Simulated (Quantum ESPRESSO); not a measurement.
# How a calculation on Li3Pt (Fm-3m, 4 atoms in the cell) responds to its settings

```xyz
4
Lattice="0.0000 2.9485 2.9485 2.9485 0.0000 2.9485 2.9485 2.9485 0.0000" Properties=species:S:1:pos:R:3 pbc="T T T"
Li     1.4742     1.4742     1.4742
Li     4.4227     4.4227     4.4227
Li     2.9485     2.9485     2.9485
Pt     0.0000     0.0000     0.0000
```

Base run A: PBEsol, SSSP 1.1.2 efficiency (PBE) pseudopotentials run with Quantum ESPRESSO, self-consistent single point.

Its settings: ecutwfc = 40 Ry; ecutrho = 320 Ry; occupations = smearing; smearing = methfessel-paxton; degauss = 0.0147 Ry; input_dft = pbesol; potentials = {Li: li_pbe_v1.4.uspp.F.UPF, Pt: pt_pbe_v1.4.uspp.F.UPF}; K_POINTS = automatic 7 7 7 1 1 1; conv_thr = 1e-09 Ry; mixing_beta = 0.4.

The starting cell comes from a database of computed structures (which also holds hypothetical and non-ambient phases and stackings), without a prior relaxation at this level. Its lattice was rescaled by a random factor within 2.5 % of one. Spin polarisation is off.

Total energies depend on the potentials, the functional and any Hubbard or dispersion term, so they are compared only between runs that share all of them.

Run A gave: pressure (GPa) 2.75; valence electrons 25.

Runs:
- B: ecutwfc: 40 Ry → 85 Ry; ecutrho: 320 Ry → default; input_dft: pbesol → default; pseudopotentials: {Li: li_pbe_v1.4.uspp.F.UPF, Pt: pt_pbe_v1.4.uspp.F.UPF} → {Li: Li.upf, Pt: Pt.upf}; noncolin: default → true; lspinorb: default → true [PBEsol, spin-orbit coupling; PseudoDojo fully relativistic norm-conserving potentials made for PBEsol]
- C: ecutwfc: 40 Ry → 85 Ry; ecutrho: 320 Ry → default; input_dft: pbesol → default; pseudopotentials: {Li: li_pbe_v1.4.uspp.F.UPF, Pt: pt_pbe_v1.4.uspp.F.UPF} → {Li: Li.upf, Pt: Pt.upf} [PBEsol, no spin-orbit coupling; same potentials as B]
- D: ecutwfc: 40 Ry → 85 Ry; ecutrho: 320 Ry → default; input_dft: pbesol → pz; pseudopotentials: {Li: li_pbe_v1.4.uspp.F.UPF, Pt: pt_pbe_v1.4.uspp.F.UPF} → {Li: Li.upf, Pt: Pt.upf}; noncolin: default → true; lspinorb: default → true [LDA (PZ), spin-orbit coupling; PseudoDojo fully relativistic norm-conserving potentials made for PBE, so not the files of B and C despite the same names]

### Question
What does run D change against A?

### Answer
The pressure goes from 2.75 to 0.13 GPa.

```
run  pressure (GPa)  valence electrons
---  --------------  -----------------
A              2.75                 25
B              2.80                 27
C              2.75                 27
D              0.13                 27
```
